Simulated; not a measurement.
Cost and result by functional for the adsorption energy of CH3 on the 1x1 (110) surface of bcc Mo, one in a 2x2 cell, started at the site 'hollow Mo-Mo-Mo', in the program (plane waves, PAW). Single points on the PBE structure, on one kind of machine; costs are rough ratios of the slab run's core time (references not counted) to the cheapest single point. r2SCAN's cost holds its higher cutoff (500 against 420 eV). Differences are taken against r2SCAN for comparison alone: no measured value is at hand, so the table doesn't rank accuracy.

Set-up: 20 atoms, 6.5 Å thick at the start under the adsorbate (thin: gaps and levels are the slab's own); mesh 6x6x1; 0.1 eV smearing; dipole correction on; 8 atoms held, the rest relaxed; no symmetry held; no spin, no spin-orbit, no U, no dispersion correction. At the end it is bonded to 3 Mo. In PBE it is, or lies within 0.03 eV of, the lowest of the starts that converged. These notes are the PBE run's. Adsorption energies are against CH4(g) − ½ H2(g). A negative adsorption energy means that the adsorbate is more stable on the surface than in its reference.

| functional | relative cost | adsorption energy (eV) | less r2SCAN (eV) |
|---|---|---|---|
| RPBE | 1 | 0.31 | 0.43 |
| r2SCAN | 2 | -0.12 | 0.00 |
| PBE (the relaxed run's value) | – | 0.03 | 0.15 |

The values span 0.43 eV, while the single points' costs differ by a factor of roughly 2. Differences are of unrounded values.

The program is a first-principles code.
